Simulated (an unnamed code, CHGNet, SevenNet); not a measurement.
WTe2 (P6₃/mmc, No. 194, 6 atoms in the cell; start mp-1019322; a measured phase of this formula has another space group): properties by level of theory

```
level (code)     equilibrium lattice constant a (Å)  lattice parameter c (Å)
---------------  ----------------------------------  -----------------------
CHGNet 0.3.0                                  3.570                   14.863
SevenNet-0                                    3.559                   15.023
SevenNet-l3i5                                 3.561                   15.132
LDA (unnamed code)                                  3.476                      ___
PBEsol (unnamed code)                               3.497                      ___
```

Some entries are withheld; supply them.


- LDA (unnamed code), lattice parameter c (Å): 13.826
- PBEsol (unnamed code), lattice parameter c (Å): 14.062

Caveats: the relaxation could not lower the start's symmetry, so the cell can be a saddle point above a distorted one (CHGNet 0.3.0, SevenNet-0, SevenNet-l3i5). The unnamed code's density-functional and Hartree–Fock values are scalar-relativistic unless marked +SOC, with PAW data made under PBE.

Static lattice: no zero-point or thermal effects.

A start named mp-… is a Materials Project structure, which need not be a measured phase.
